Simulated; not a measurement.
A periodic model of amorphous C80: The frame is taken from the quench, at a set temperature of 300 K (mean kinetic temperature of the stretch 495 K), run with the CHGNet potential and a short-range wall. The volume is set by the preparation, not predicted. It is a model cell: composition and starting density were chosen by hand, and all elements were melted together. Levels lie close to the Fermi energy in this frame, and no moments were tried. The stretch lasted under a few ps.

```yaml
crystal:
  lattice:
    - [9.00903, 0.00000, 0.00000]
    - [0.00000, 9.00903, 0.00000]
    - [0.00000, 0.00000, 9.00903]
  atoms:
    - { symbol: C, position: [0.33872, 0.18428, 0.93756] }
    - { symbol: C, position: [0.32517, 0.11592, 0.66484] }
    - { symbol: C, position: [0.90950, 0.53578, 0.87059] }
    - { symbol: C, position: [0.47251, 0.47693, 0.53012] }
    - { symbol: C, position: [0.98691, 0.13137, 0.10202] }
    - { symbol: C, position: [0.04935, 0.82389, 0.70947] }
    - { symbol: C, position: [0.64698, 0.39278, 0.10830] }
    - { symbol: C, position: [0.94324, 0.44530, 0.62620] }
    - { symbol: C, position: [0.39668, 0.95077, 0.24282] }
    - { symbol: C, position: [0.14078, 0.90891, 0.62298] }
    - { symbol: C, position: [0.18084, 0.27733, 0.09915] }
    - { symbol: C, position: [0.91884, 0.37885, 0.87033] }
    - { symbol: C, position: [0.71124, 0.96936, 0.62777] }
    - { symbol: C, position: [0.84374, 0.15001, 0.50940] }
    - { symbol: C, position: [0.07754, 0.48513, 0.22814] }
    - { symbol: C, position: [0.01595, 0.68699, 0.64890] }
    - { symbol: C, position: [0.85586, 0.18342, 0.35651] }
    - { symbol: C, position: [0.65370, 0.82419, 0.64780] }
    - { symbol: C, position: [0.89256, 0.86318, 0.09131] }
    - { symbol: C, position: [0.70219, 0.31909, 0.98253] }
    - { symbol: C, position: [0.30792, 0.30797, 0.01947] }
    - { symbol: C, position: [0.99420, 0.49209, 0.48671] }
    - { symbol: C, position: [0.64355, 0.17653, 0.97637] }
    - { symbol: C, position: [0.17503, 0.87097, 0.47696] }
    - { symbol: C, position: [0.97696, 0.43950, 0.34279] }
    - { symbol: C, position: [0.40022, 0.34649, 0.74270] }
    - { symbol: C, position: [0.60883, 0.70726, 0.54610] }
    - { symbol: C, position: [0.87662, 0.64636, 0.96922] }
    - { symbol: C, position: [0.62361, 0.55998, 0.31346] }
    - { symbol: C, position: [0.61077, 0.81794, 0.79522] }
    - { symbol: C, position: [0.34505, 0.79606, 0.22174] }
    - { symbol: C, position: [0.23534, 0.99666, 0.42284] }
    - { symbol: C, position: [0.82522, 0.20365, 0.65785] }
    - { symbol: C, position: [0.62330, 0.93261, 0.89884] }
    - { symbol: C, position: [0.94764, 0.56517, 0.72341] }
    - { symbol: C, position: [0.38327, 0.71044, 0.09993] }
    - { symbol: C, position: [0.35300, 0.21838, 0.53016] }
    - { symbol: C, position: [0.69418, 0.53184, 0.17335] }
    - { symbol: C, position: [0.85619, 0.31532, 0.99013] }
    - { symbol: C, position: [0.94176, 0.28128, 0.13331] }
    - { symbol: C, position: [0.05189, 0.86396, 0.86047] }
    - { symbol: C, position: [0.74441, 0.79712, 0.31320] }
    - { symbol: C, position: [0.48537, 0.59083, 0.77210] }
    - { symbol: C, position: [0.41419, 0.46558, 0.84325] }
    - { symbol: C, position: [0.90144, 0.00545, 0.14933] }
    - { symbol: C, position: [0.80763, 0.76225, 0.17592] }
    - { symbol: C, position: [0.55967, 0.27969, 0.17874] }
    - { symbol: C, position: [0.52969, 0.59616, 0.61800] }
    - { symbol: C, position: [0.94627, 0.79391, 0.95606] }
    - { symbol: C, position: [0.08003, 0.36920, 0.13709] }
    - { symbol: C, position: [0.16298, 0.98734, 0.85180] }
    - { symbol: C, position: [0.89795, 0.31881, 0.71458] }
    - { symbol: C, position: [0.35713, 0.45389, 0.99127] }
    - { symbol: C, position: [0.51169, 0.00318, 0.13968] }
    - { symbol: C, position: [0.04551, 0.64346, 0.50190] }
    - { symbol: C, position: [0.74604, 0.08654, 0.73961] }
    - { symbol: C, position: [0.31959, 0.57174, 0.09648] }
    - { symbol: C, position: [0.14167, 0.73037, 0.41905] }
    - { symbol: C, position: [0.23353, 0.69703, 0.29680] }
    - { symbol: C, position: [0.53081, 0.44600, 0.38374] }
    - { symbol: C, position: [0.22302, 0.07495, 0.95689] }
    - { symbol: C, position: [0.57209, 0.14428, 0.11208] }
    - { symbol: C, position: [0.67898, 0.07329, 0.87231] }
    - { symbol: C, position: [0.79947, 0.00051, 0.50973] }
    - { symbol: C, position: [0.21113, 0.01098, 0.70662] }
    - { symbol: C, position: [0.13139, 0.12905, 0.06694] }
    - { symbol: C, position: [0.82822, 0.04523, 0.27520] }
    - { symbol: C, position: [0.34251, 0.05090, 0.34038] }
    - { symbol: C, position: [0.77564, 0.93914, 0.37048] }
    - { symbol: C, position: [0.36472, 0.20771, 0.78666] }
    - { symbol: C, position: [0.89318, 0.30811, 0.28676] }
    - { symbol: C, position: [0.52938, 0.70717, 0.85585] }
    - { symbol: C, position: [0.80136, 0.62283, 0.10697] }
    - { symbol: C, position: [0.48505, 0.75398, 0.99627] }
    - { symbol: C, position: [0.66209, 0.68868, 0.39602] }
    - { symbol: C, position: [0.50089, 0.30178, 0.32169] }
    - { symbol: C, position: [0.20867, 0.56780, 0.21706] }
    - { symbol: C, position: [0.39827, 0.18942, 0.39025] }
    - { symbol: C, position: [0.54581, 0.90039, 0.02641] }
    - { symbol: C, position: [0.39491, 0.36085, 0.58925] }
```

Level of theory: PBE-D3(BJ), scalar-relativistic without spin-orbit coupling (plane waves to 420 eV, PAW). Sampling: one k-point at (1/4, 1/4, 1/4); Fermi-Dirac width 0.05 eV; no spin polarisation. One k-point is coarse where levels lie close to the Fermi energy, as here: forces can move by some tenths of an eV/Å on a denser mesh.

Task: What static pressure (without the ions' kinetic part) does the frame have on this sampling and cutoff?

Result: 17.53 GPa

Task: Which atoms bear the largest forces, and how large is the r.m.s. force component?

Result: C11 (5.31 eV/Å along [0.81, -0.50, -0.29]), C50 (4.79 eV/Å along [-0.96, -0.21, -0.17]), C9 (4.73 eV/Å along [0.48, -0.60, -0.63]), C52 (4.46 eV/Å along [0.30, 0.89, 0.34]), C56 (4.10 eV/Å along [0.01, -0.15, -0.99]), C47 (4.08 eV/Å along [-0.11, 0.54, 0.84]), C1 (3.98 eV/Å along [-0.35, -0.44, -0.82]), C57 (3.69 eV/Å along [-0.52, -0.84, -0.15]). The r.m.s. component is 1.45 eV/Å.
